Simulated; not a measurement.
Input and output of a self-consistent single point for TaNi₂ (I4/mmm, 3 atoms in the cell) (unnamed code).

Method of the run: PBEsol, default PAW files made with PBE (plane waves; the unnamed code).

```
CELL_PARAMETERS angstrom
     -1.58000     1.58000     3.97500
      1.58000    -1.58000     3.97500
      1.58000     1.58000    -3.97500
ATOMIC_POSITIONS crystal
  Ni 0.33300 0.33300 0.00000
  Ni 0.66700 0.66700 0.00000
  Ta 0.00000 0.00000 0.00000
```
Moments meant for the start (each program seeds them in its own way; μB, in the order of the atoms Ni Ni Ta): 2.0 2.0 0.0.

Reference input (self-consistent single point, DFT, PBEsol, plane waves, default PAW files made with PBE): basis.ecutwfc = 30.9 Ry; kpoints.mp_grid.grid = 10 10 10; kpoints.mp_grid.shift = 0.5 0.5 0.5; hamiltonian.xc = pbesol; hamiltonian.pseudopotentials = {kind: paw} (the program's default PAW files); magnetization.spin_polarized = true; scf.occupations.method = cold; scf.occupations.width = 0.02 Ry. This run's input differs from it in these lines:

Unnamed-code input:
```diff
@@ -19,3 +19,3 @@
 scf:
-  occupations: { method: cold, width: 0.02 Ry }
+  occupations: { method: cold, width: 0.0022 Ry }
 output:
```

Output, abridged:

```
SCF iter   1: F=—  HF=-21416.930756 eV  |F-HF|=—  |Δ(HF+E_count)|=         —  Δρ=2.20e-1 (↑2.20e-1 ↓1.56e-1)  dr2=1.67e0  dr2_m=1.27e1  M=0.282 μB ∫|m|=0.549 μB  β_m=0.30  ethr=3.10e-3  ⟨swp⟩=5.0  Hψ=21915  notcnv=0
Mixer restart at iter 1: flushing history
all-band conjugate gradients solve this SCF's bands
preconditioner: auto → Kerker (q_TF=auto, 2.826 Å⁻¹)
spin=Collinear: Kerker preconditioning applied to the charge; magnetization (m = ρ↑ − ρ↓) channel mixes plain (no charge-response kernel on spin).
   [... lines left out ...]
SCF iter  12: F=—  HF=-21417.466300 eV  |F-HF|=—  |Δ(HF+E_count)|=   9.90e-7  S|Δr|=    0.00e0  Δρ=1.17e-5 (↑1.17e-5 ↓9.88e-6)  dr2=1.19e-7  dr2_m=3.31e-10  M=0.000 μB ∫|m|=0.000 μB  β_m=0.82  ethr=5.96e-9  ⟨swp⟩=2.0  Hψ=7945  notcnv=0  defer=425
SCF iter  13: F=-21417.466300 eV  HF=-21417.466300 eV  |F-HF|=1.17e-8  |Δ(HF+E_count)|=   1.31e-8  S|Δr|=    0.00e0  Δρ=3.86e-6 (↑3.86e-6 ↓3.23e-6)  dr2=1.32e-8  dr2_m=3.83e-11  M=0.000 μB ∫|m|=0.000 μB  ethr=2.04e-10  ⟨swp⟩=9.8  Hψ=22857  notcnv=0
SCF 1 converged in 13 iterations: F = -21417.466300 eV  dr2 = 1.32e-8
WARN: the starting moments were not kept: the SCF closed with an absolute magnetisation of 6.9e-6 μB, where they sum to 4 μB in size (2 sites) …
   [... lines left out ...]
Absolute magnetization: 0.0000 μB (∫|ρ↑−ρ↓|, with the PAW one-centre terms)
Free energy (F): -21417.466300 eV
Fermi energy:    18.590540 eV
   [... lines left out ...]
  atom   3  Ta     0.00000000     0.00000000     0.00000000
--- Stress (GPa, compression-positive) ---
       -7.177782       0.000000       0.000000
        0.000000      -7.177782       0.000000
        0.000000      -0.000000      -9.827293
  P = ⅓ Tr σ = -8.0610 GPa (-80.610 kbar)
  The stress holds the Pulay correction. Without it, at fixed plane waves, as pw.x and ABINIT print it: P = -8.1175 GPa
```

The run converged in 13 iterations. Against the reference run the free energy stays essentially unchanged (within 1 meV/atom), the pressure stays near -8.06 GPa while the zz stress (positive for compression) goes from -10.13 to -9.83 GPa and the largest force goes from 0.133 to 0.121 eV/Å. Both runs use the same 10×10×10 mesh. In a metal so narrow a smearing needs a denser mesh, so these small changes may be partly k-mesh error rather than the effect of the smearing itself.

The starting cell comes from a database of published, mostly measured structures (it also holds non-ambient and calculated ones), without a prior relaxation at this level. The starting moments vanished: the run ended non-magnetic, which need not be the lowest state. The program warned that a starting moment was not kept. With a pressure of about -8 GPa the cell is away from its equilibrium volume at this level. The unnamed code's pressure includes its estimate of the finite-basis (Pulay) stress.
